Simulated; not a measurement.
## (CsPbCl3)n/(CsPbBr3)m (001) superlattices, cubic perovskite type

Atoms and period relaxed at a fixed in-plane lattice; gaps on the mesh and listed points. Materials are held in the type named, stable or not. Perovskites are cubic and untilted by symmetry.

Level of theory: PBE (plane waves to 420 eV, PAW). No spin–orbit coupling; in lead halides it lowers the conduction band edge strongly, so gaps with it are much smaller.

```csv
n/m,in-plane lattice,period (Å),PBE gap (eV)
(1) 1/3,CsPbBr3,23.72,1.85
(2) 4/4,CsPbBr3,46.64,1.88
(3) 6/2,CsPbBr3,45.92,1.97
(4) 4/4,CsPbBr3 +2 %,46.34,1.93
(5) 4/4,CsPbBr3 +3 %,46.22,1.95
(6) 4/4,CsPbBr3 -2 %,46.94,1.77
(7) 4/4,CsPbBr3 -3 %,47.08,1.63
(8) 1/2,CsPbCl3,17.94,1.42
(9) 2/1,CsPbCl3,17.57,1.62
(10) 4/4,CsPbCl3 +1 %,47.16,1.57
```
